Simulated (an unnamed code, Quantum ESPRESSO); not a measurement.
**Code comparison for CoPdO2 (R-3m, 4 atoms in the cell)**

Self-consistent single point.

```xyz
4
Lattice="1.4022 0.8096 5.8350 -1.4022 0.8096 5.8350 0.0000 -1.6191 5.8350" Properties=species:S:1:pos:R:3 pbc="T T T"
Co     0.0000     0.0000     8.7526
Pd     0.0000     0.0000     0.0000
O      0.0000     0.0000    15.5362
O      0.0000     0.0000     1.9689
```
Moments meant for the start (each program seeds them in its own way; μB, in the order of the atoms Co Pd O O): 3.0 0.0 0.0 0.0.

Shared settings, as the unnamed code writes them: kpoints.mp_grid.grid = 6 6 6; scf.occupations.method = gaussian; scf.occupations.width = 0.01 Ry. Potentials and cutoffs stand in the table.

```csv
code,model,pressure (GPa),largest force (eV/Å),cutoff
unnamed code,"PBE, PAW files",13.44,0.074,30.9 Ry
Quantum ESPRESSO,"PBE, GBRV 1.5 ultrasoft (PBE) pseudopotentials",14.28,0.050,50 Ry
```

On the unnamed code's run: the starting moments vanished: the run ended non-magnetic, which need not be the lowest state. The program warned that a starting moment was not kept. Quantum ESPRESSO's run ended non-magnetic too.

The spread over the programs that give each value: pressure within 0.84 GPa; largest force within 0.024 eV/Å in size only. The forces act on the oxygens along z and point in opposite directions in the two programs: on the third atom +0.074 eV/Å in the unnamed code and -0.050 eV/Å in Quantum ESPRESSO.

The unnamed code's pressure is given at a fixed set of plane waves, as the other plane-wave codes print theirs; with its correction for the finite basis it is 13.88 GPa (the shift of 0.44 GPa shows how far the cutoff is from converged).

On the base mesh (9 9 9) the same programs gave: the unnamed code pressure 14.14 GPa; Quantum ESPRESSO pressure 14.99 GPa.

The values differ from the base mesh's, so the mesh still matters here: the table compares the programs at equal settings.

The starting cell comes from a database of computed structures (which also holds hypothetical and non-ambient phases and stackings), without a prior relaxation at this level. Its lattice was rescaled by a random factor within 2.5 % of one.

Keys are those of the unnamed code.
